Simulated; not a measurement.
**AlB2-type YSi2**

All values below come from PBE-D4 (PAW).

Numerical settings: plane-wave cutoff 500 eV, scalar-relativistic PAW data made under PBE.

Cell (relaxed at this level):

```
CELL_PARAMETERS angstrom
      4.06131     0.00000     0.00000
     -2.03066     3.51720     0.00000
      0.00000     0.00000     3.89399
ATOMIC_POSITIONS crystal
  Y  0.00000 0.00000 0.00000
  Si 0.33333 0.66667 0.50000
  Si 0.66667 0.33333 0.50000
```

| Quantity | Value |
|---|---|
| equilibrium volume per atom | 18.54 Å³/atom |
| equilibrium lattice constant a | 4.061 Å |
| c axis length | 3.894 Å |

Note: this is an idealised cell with every silicon site filled. The AlB2-type yttrium silicide that is made has silicon vacancies, so its lattice constants differ from these. The relaxation could not lower the start's symmetry, so the cell can be a saddle point above a distorted one.

The computed numbers hold no vibrational or temperature effects.
